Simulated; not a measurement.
Carrier doping in CdSe

Base system: CdSe in the wurtzite structure (space group P6_3mc, No. 186; a = 4.3827 Å, c = 7.1545 Å).

Carriers are added at fixed cell with a uniform background; the Fermi–Dirac width is that of 300 K.

Method: PBE, PAW, 420 eV (without spin-orbit coupling).

Candidates:
(a) holes 5.0×10^21 cm⁻³
(b) electrons 5.0×10^21 cm⁻³
(c) electrons 2.0×10^21 cm⁻³

Base values:

The gap between the host's bands is 0.54 eV.

Q: Order them by gap between the host's bands, lowest first.

A: (b) electrons 5.0×10^21 cm⁻³ (0.42 eV), (c) electrons 2.0×10^21 cm⁻³ (0.49 eV), (a) holes 5.0×10^21 cm⁻³ (0.75 eV)

Charged cell with a jellium background: band edges are those of the host's band count, energies are not comparable with the neutral cell, and many-body gap narrowing is missing. Gaps are read on the SCF mesh and a high-symmetry path. Stability against distortions to lower symmetry was not tested.
